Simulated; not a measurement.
**Ru on the 1x1 (111) surface of fcc Ni, ferromagnetic, one in a 2x2 cell, started at the site 'top Ni'**

All values below come from PBE (plane waves to 420 eV, PAW).

Model: 17-atom slab, 6.0 Å thick at the start under the adsorbate (thin: gaps and levels are the slab's own), 7x7x1 mesh, Fermi-Dirac 0.1 eV, dipole correction, 8 atoms held, the rest relaxed; start symmetry kept, larger cells not searched; spin-polarised, no spin-orbit, no U, no dispersion correction. At the end it still sits atop one Ni, its only short contact (2.17 Å), with six more Ni at about 2.95 Å. In PBE this state lies 0.68 eV over the lowest of the starts that converged ('hollow Ni-Ni-Ni over Ni at depth 2.0 Å').

| Quantity | Result |
|---|---|
| adsorption energy against an atom of hcp Ru | 3.02 eV |
| work function of the top face | 3.73 eV |
| change of the work function | -1.35 eV |
| change of the step from the bottom to the top vacuum level, against the clean slab | -1.34 eV |
| energy released by relaxation | 1.70 eV |
| height of the binding atom over the mean of the host atoms within 0.3 Å of the top one | 1.586 Å |
| magnetic moment of the cell | 13.37 μB |
| nearest host atoms of the binding atom | Ni at 2.17 Å, Ni at 2.95 Å, Ni at 2.95 Å |
| largest move of a host atom | 0.30 Å |
| cost | about 40 core-minutes (a rough figure) |

A negative adsorption energy means that the adsorbate is more stable on the surface than in its reference.
